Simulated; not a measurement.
**Response to strain in Ru**

The parent structure is Ru in the hcp (Mg type) structure (space group P6_3/mmc, No. 194; a = 2.7218 Å, c = 4.2939 Å; relaxed with 0.1 eV smearing). Axes: x lies along a and z along c of the hexagonal cell.

Strains are applied to the cell and any free atomic positions relax; under biaxial strain the out-of-plane vector relaxes too; under stress the whole cell relaxes.

Calculations: Kohn–Sham DFT with the PBE functional, run with PAW and 420 eV plane waves, without spin-orbit coupling, earlier PAW set.

Notes on the quantities. energy relative to the base: free energy F; pressure: mean of the normal stresses, compression positive.

```csv
case,energy relative to the base,space group,pressure,shortest interatomic distance
base,0 meV/atom,P6_3/mmc (No. 194),0.0 GPa,2.661 Å
"biaxial strain +1.24 %, plane normal [001], relaxed out of plane",–,P6_3/mmc (No. 194),-5.0 GPa,2.661 Å
isotropic strain +0.77 %,+6.9 meV/atom,P6_3/mmc (No. 194),-6.8 GPa,2.681 Å
uniaxial strain ε_xx = −2.50 %,+16 meV/atom,Cmcm (No. 63),8.4 GPa,2.646 Å
uniaxial strain ε_xx = +5.75 %,+67 meV/atom,Cmcm (No. 63),-14.1 GPa,2.671 Å
"uniaxial stress, 5 GPa tension along x",+2.4 meV/atom,Cmcm (No. 63),–,2.657 Å
```

Beyond what the load breaks, stability against distortions was not tested. The final runs are not spin-polarised.
